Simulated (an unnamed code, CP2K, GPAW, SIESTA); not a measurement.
# GeO₂ (P4_2/mnm, 6 atoms in the cell) computed with different codes at matched settings

Band-structure calculation.

```xyz
6
Lattice="4.3895 0.0000 0.0000 0.0000 4.3895 0.0000 0.0000 0.0000 2.8616" Properties=species:S:1:pos:R:3 pbc="T T T"
Ge     2.1947     2.1947     1.4308
Ge     0.0000     0.0000     0.0000
O      3.0473     3.0473     0.0000
O      1.3422     1.3422     0.0000
O      3.5369     0.8526     1.4308
O      0.8526     3.5369     1.4308
```

Shared settings, as the unnamed code writes them: kpoints.mp_grid.grid = 7 7 10; scf.occupations.method = fermi_dirac; scf.occupations.width = 0.05 eV. Potentials and cutoffs stand in the table.

| code | model | gap along the path (eV) | smallest direct gap (eV) | cutoff |
|---|---|---|---|---|
| SIESTA | GGA PBE, numerical atomic orbitals DZP, PseudoDojo PBE standard norm-conserving potentials (rewritten from UPF to PSML) | 1.62 | 1.62 | grid 350 Ry |
| GPAW | PBE, GPAW PAW datasets PBE (gpaw-data 1.0.1) | 1.93 | 1.93 | 950 eV |
| CP2K | PBE, GPW, DZVP-MOLOPT-SR-GTH basis, GTH-PBE potentials (GTH_POTENTIALS) | 1.82 | 1.82 | grid 450 Ry |
| unnamed code | PBE, PAW files | 1.97 | 1.97 | default |

The spread over the programs that give each value: gap along the path within 0.35 eV; smallest direct gap within 0.35 eV.

SIESTA and CP2K use small atom-centred bases, whose incompleteness enters pressures, forces and empty levels differently from a plane-wave cutoff.

In the gap along the path, SIESTA stands apart from the plane-wave programs.

The starting cell comes from a database of computed structures (which also holds hypothetical and non-ambient phases and stackings), without a prior relaxation at this level. Its lattice was rescaled by a random factor within 2.5 % of one.

Left out of this page: Quantum ESPRESSO and FLEUR (not drawn, or without a comparable value).

Keys are those of the unnamed code.
